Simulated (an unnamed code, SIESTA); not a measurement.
## Code comparison for PbO (P4/nmm, 4 atoms in the cell)

Self-consistent single point.

```yaml
crystal:
  lattice:
    - [3.98000, 0.00000, 0.00000]
    - [0.00000, 3.98000, 0.00000]
    - [0.00000, 0.00000, 5.02000]
  atoms:
    - { symbol: Pb, position: [0.50000, 0.00000, 0.76500] }
    - { symbol: Pb, position: [0.00000, 0.50000, 0.23500] }
    - { symbol: O, position: [0.50000, 0.50000, 0.00000] }
    - { symbol: O, position: [0.00000, 0.00000, 0.00000] }
```

Shared settings, as the unnamed code writes them: kpoints.mp_grid.grid = 6 6 5; magnetization.spin_orbit = true; scf.occupations.method = fermi_dirac; scf.occupations.width = 0.05 eV. Potentials and cutoffs stand in the table.

```
code                                                                                                                                                         model  pressure (GPa)  largest force (eV/Å)       cutoff
------  ----------------------------------------------------------------------------------------------------------------------------------------------------------  --------------  --------------------  -----------
unnamed                                                                                                            PBE with spin-orbit coupling, default PAW files            4.42                 0.462      default
SIESTA  GGA PBE with spin-orbit coupling, numerical atomic orbitals DZP, PseudoDojo PBE fully relativistic norm-conserving potentials (rewritten from UPF to PSML)               –                 0.732  grid 300 Ry
```

A dash marks a value that a program does not give, or that is left out as unsure.

The spread over the programs that give each value: largest force within 0.270 eV/Å.

SIESTA uses small atom-centred bases, whose incompleteness enters pressures, forces and empty levels differently from a plane-wave cutoff.

The starting cell has typed, rounded lattice constants, without a prior relaxation at this level.

Keys are those of the unnamed code.
